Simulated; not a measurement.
# Zr, response to strain

Take Zr in the hcp (Mg type) structure (space group P6_3/mmc, No. 194; a = 3.230 Å, c = 5.179 Å; relaxed with 0.1 eV smearing) as the base. Axes: x lies along a and z along c of the hexagonal cell.

Strains are applied to the cell and any free atomic positions relax; under biaxial strain the out-of-plane vector relaxes too.

The values are results of PBE (PAW; 420 eV plane waves; no SOC), not measurements.

Candidates:
(a) biaxial strain +2.00 %, plane normal [001], relaxed out of plane
(b) biaxial strain −3.00 %, plane normal [001], relaxed out of plane
(c) biaxial strain +2.50 %, plane normal [001], relaxed out of plane
(d) biaxial strain −1.00 %, plane normal [001], relaxed out of plane
(e) biaxial strain +1.00 %, plane normal [001], relaxed out of plane

Notes on the quantities. in-plane stress: mean in-plane stress (compression positive).

Problem. Order them by in-plane stress, highest first.

Solution. (b) biaxial strain −3.00 %, plane normal [001], relaxed out of plane (+4.4 GPa), (d) biaxial strain −1.00 %, plane normal [001], relaxed out of plane (+1.5 GPa), (e) biaxial strain +1.00 %, plane normal [001], relaxed out of plane (-1.5 GPa), (a) biaxial strain +2.00 %, plane normal [001], relaxed out of plane (-3.0 GPa), (c) biaxial strain +2.50 %, plane normal [001], relaxed out of plane (-3.7 GPa)

Stability against distortions was not tested. The final runs are not spin-polarised.
